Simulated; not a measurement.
Base system: Ca₂FeH₆ (space group Fm-3m, No. 225; a = 6.929 Å; non-magnetic; a cell from a computed database, its experimental status unchecked). Axes: x, y, z lie along the cube axes.

The values are results of PBEsol (plane waves to 420 eV, PAW, no spin-orbit coupling), not measurements.

Modification: a pure shear with ε_yz = ε_zy = -0.0310, atoms relaxed at fixed cell.

Stress of the strained cell less that of the base (GPa, compression positive):
```
   0.02    0.00    0.00
   0.00    0.24    2.59
   0.00    2.59    0.24
```

Problem. Which secant stiffness values (nonlinear terms included at this strain) does this give?

Solution. −Δσ/γ with γ = 2ε = -0.0620: C44 ≈ 42 GPa.

As a check, the harmonic strain energy −½ V₀ Δσ:ε is 4.6 meV/atom; the computed energy rise is 4.6 meV/atom.

No phonon test of stability was made. Seeded moments were not kept for the base. The final runs are not spin-polarised.

The program is a quantum-chemistry and plane-wave code.
